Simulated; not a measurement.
Consider a 16-atom cell of (Ga,In)(As,Sb) started in the zinc blende structure, site fractions Ga 0.500, In 0.500, As 0.500, Sb 0.500, short-range order -0.17 among the nearest mixed sites (0 is random, a negative value favours unlike neighbours), space group Cc at the end. Its start:

```xyz
16
Lattice="-0.0012 6.1533 6.1533 6.1682 -0.0225 6.1746 6.1682 6.1746 -0.0225" Properties=species:S:1:pos:R:3 pbc="T T T"
Ga     0.1176    -0.0402     0.0274
In     3.0734     3.0318     0.2156
Ga     3.0915     0.0184     2.9198
In     6.0164     3.1651     2.9839
Ga     0.1170     3.1040     3.0364
Ga     3.0909     5.9965     3.0951
In     3.0728     3.2923     6.1084
In     6.0158     6.0605     6.2418
As     1.4497     1.4627     1.6095
As     4.6329     4.8052     1.4539
Sb     4.6321     1.3722     4.6715
Sb     7.8271     4.6821     4.5353
As     1.4491     4.6862     4.5394
Sb     4.6315     7.7482     4.4489
As     4.6323     4.5306     7.8818
Sb     7.8265     7.6119     7.7588
```

The mixing enthalpy is taken against the end members in the zinc blende type, relaxed in the same cell and mesh.

Values marked by level come from PBE (plane waves to 420 eV, PAW); HSE06 (plane waves to 420 eV, PAW). Geometries and values that name no level are of the first. Spin–orbit coupling is left out; with elements this heavy it can move edges by tenths of an eV. Its k-point mesh 4×4×4, Fermi–Dirac width 0.01 eV. HSE06 ran on meshes of its own (3×3×3); its edges and gaps are taken over the mesh and over extra points off it, mostly where PBE has its edges.

| end member | weight | volume per atom (Å³) | PBE gap (eV) |
|---|---|---|---|
| GaAs | 0.250 | 23.70 | 0.16 |
| GaSb | 0.250 | 30.08 | 0.00 |
| InAs | 0.250 | 29.65 | 0.00 |
| InSb | 0.250 | 36.43 | 0.00 |

Predict the alloy's volume, bond lengths, mixing enthalpy and gap.

The volume per atom is 29.96 Å³ and the As–Ga bonds (within 1.22 times the sum of covalent radii) comes out as 2.606 Å on average, from 2.565 to 2.643 (10). The In–Sb bonds (within 1.22 times the sum of covalent radii) is 2.793 Å on average, from 2.771 to 2.818 (10). The Ga–Sb bonds (within 1.22 times the sum of covalent radii) is 2.684 Å on average, from 2.657 to 2.711 (6) and the As–In bonds (within 1.22 times the sum of covalent radii) comes out as 2.686 Å on average, from 2.655 to 2.706 (6). The mixing enthalpy per site of the first mixed sublattice is 137 meV and the departure of the mean lattice parameter from Vegard's line comes out as +0.3 %. The PBE gap over the mesh and listed points off it is closed or nearly so and the HSE06 gap (3×3×3 mesh) is 0.11 eV.
